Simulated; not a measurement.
```yaml
crystal:
  lattice:
    - [-6.45430, 6.44639, 6.45355]
    - [6.43161, -6.43333, 6.41781]
    - [6.44149, 6.42054, -6.44048]
  atoms:
    - { symbol: Sn, position: [0.01379, 0.25972, 0.76288] }
    - { symbol: Sn, position: [0.99974, 0.50508, 0.48625] }
    - { symbol: Ge, position: [0.01148, 0.75186, 0.26425] }
    - { symbol: Ge, position: [0.24492, 0.99679, 0.73537] }
    - { symbol: Ge, position: [0.01697, 0.01043, 0.01333] }
    - { symbol: Sn, position: [0.24471, 0.22775, 0.48246] }
    - { symbol: Sn, position: [0.24559, 0.49719, 0.24861] }
    - { symbol: Sn, position: [0.50374, 0.75422, 0.73984] }
    - { symbol: Sn, position: [0.24653, 0.74068, 0.99670] }
    - { symbol: Sn, position: [0.48428, 0.98592, 0.50148] }
    - { symbol: Sn, position: [0.47908, 0.24277, 0.24115] }
    - { symbol: Sn, position: [0.75470, 0.50718, 0.75799] }
    - { symbol: Sn, position: [0.48964, 0.49955, 0.99902] }
    - { symbol: Sn, position: [0.74354, 0.75702, 0.50606] }
    - { symbol: Sn, position: [0.75293, 0.99822, 0.24901] }
    - { symbol: Sn, position: [0.76250, 0.26715, 0.01505] }
    - { symbol: Ge, position: [0.25139, 0.50305, 0.00712] }
    - { symbol: Sn, position: [0.25178, 0.76053, 0.74623] }
    - { symbol: Ge, position: [0.23726, 0.98336, 0.49763] }
    - { symbol: Sn, position: [0.48593, 0.23739, 0.98444] }
    - { symbol: Ge, position: [0.23730, 0.24230, 0.24117] }
    - { symbol: Sn, position: [0.49142, 0.49375, 0.74105] }
    - { symbol: Ge, position: [0.49268, 0.74342, 0.49200] }
    - { symbol: Sn, position: [0.76898, 0.00701, 0.00062] }
    - { symbol: Sn, position: [0.49688, 0.99582, 0.25214] }
    - { symbol: Sn, position: [0.75016, 0.24775, 0.75114] }
    - { symbol: Sn, position: [0.74348, 0.49827, 0.49477] }
    - { symbol: Sn, position: [0.00834, 0.76517, 0.02208] }
    - { symbol: Sn, position: [0.76190, 0.74658, 0.25347] }
    - { symbol: Sn, position: [0.01410, 0.00273, 0.76449] }
    - { symbol: Sn, position: [0.00673, 0.25495, 0.50152] }
    - { symbol: Ge, position: [0.00752, 0.51641, 0.25065] }
```

The mixing enthalpy is taken against the end members in the diamond type, relaxed in the same cell and mesh.

Calculation: PBE (plane waves to 420 eV, PAW). Spin–orbit coupling is left out. Its k-point mesh 3×3×3, Fermi–Dirac width 0.01 eV.

**Question.** Give the composition and order of this alloy cell, and its volume, bond lengths, mixing enthalpy and gap.

**Answer.** A 32-atom cell of (Ge,Sn) started in the diamond structure, site fractions Ge 0.250, Sn 0.750, short-range order 0.00 among the nearest mixed sites of the first mixed sublattice (0 is random, a negative value favours unlike neighbours), space group P1 at the end.
- volume per atom = 33.31 Å³
- Sn–Sn bonds (within 1.22 times the sum of covalent radii) = 2.862 Å on average, from 2.824 to 2.893 (36)
- Ge–Sn bonds (within 1.22 times the sum of covalent radii) = 2.721 Å on average, from 2.683 to 2.780 (24)
- Ge–Ge bonds (within 1.22 times the sum of covalent radii) = 2.556 Å on average, from 2.526 to 2.574 (4)
- mixing enthalpy per site of the mixed sublattice = 31 meV
- departure of the mean lattice parameter from Vegard's line = under 0.15 %, inside the noise of the relaxations
- PBE gap over the mesh and listed points off it = closed or nearly so
